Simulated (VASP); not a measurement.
GaSb: stress against strain

GaSb (zinc blende, F-43m, 28.754 Å³/atom and stress up to 0.22 GPa in the relaxed cell, cube axes along x, y and z) under an equal strain ε along x and y, with z held. r2SCAN in VASP (plane waves, PAW), 480 eV, 10×10×10 Γ-centred mesh, Gaussian smearing 0.05 eV; ions are relaxed, or left where forces stay under 0.02 eV/Å, within the symmetry of each cell. Stress is positive for a compressed cell.

Here s stands for strain and y for stress xx.

```
strain (%)  stress xx (GPa)
----------  ---------------
-3.00                     ?
-1.50                  2.25
-1.00                  1.53
-0.50                  0.86
0.00                   0.22
0.50                  -0.39
1.00                  -0.97
1.50                  -1.53
```

Q: Fit y against s with a straight line, and predict the withheld value at s = -3.00.

A: Means: s 0, y 0.281. About the means, the sum of products is -8.7950 and the sum of squares of s is 7.0000; the slope is their ratio. Least squares gives y = 0.281 - 1.2564·s. Residuals (row less fit): 0.084, -0.007, -0.049, -0.061, -0.043, 0.005, 0.074; standard error 0.064 (degrees of freedom: 5). The slope gives the elastic constants C11 + C12 = 126 ± 2 GPa (± standard error of the fit, which holds the terms cut off). At the withheld row, y = 0.281 - 1.2564 × (-3.0) = 4.050 GPa. The calculation gives 4.57 GPa, 0.520 GPa above the prediction (8.5 % of the range of y in the table). The row lies outside the fitted rows, so this is an extrapolation. From the scatter of the fitted rows alone, a prediction at this place has a standard error of 0.100 GPa, so the miss is 5.2 times that.

A polynomial of degree 2 through the 12 other runs of the series gives 4.57 there, so most of the miss is curvature that the fit leaves out. Spin-orbit coupling is left out, which can shift these values for the heavy elements here. Rows are the converged runs of the series near zero and its far end, less any whose ions stayed unrelaxed beside relaxed ones; series whose fitted rows scatter by over a few per cent of the range, as at a crossing or softening among them, aren't shown in this form. Most that stay on the fit to the last digits aren't either.
